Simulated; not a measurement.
Take CsGeCl$_{3}$ (space group R3m, No. 160; a = 7.488 Å, c = 9.225 Å (hexagonal axes); a cell from a computed database, its experimental status unchecked) as the base. Axes: x lies along a and z along c of the hexagonal cell.

Perturbation: a pure shear with ε_xz = ε_zx = -0.0212, atoms relaxed at fixed cell.

Levels (PAW): PBEsol (420 eV, no spin-orbit coupling); r2SCAN (500 eV, no SOC); HSE06 (420 eV, without spin-orbit coupling).

At the geometry relaxed with PBEsol, these levels gave the following band gaps, in shuffled order: (a) 1.59 eV, (b) 2.01 eV, (c) 1.26 eV.

**Question.** Match each gap to its level.

**Answer.** (a) r2SCAN; (b) HSE06; (c) PBEsol.

Single points use the geometry relaxed with PBEsol. HSE06 was sampled on its mesh, a few special points and the semilocal edge points, so its gap is an upper bound. The cells carry an imposed strain or load. Whether these cells are dynamically stable was not tested.
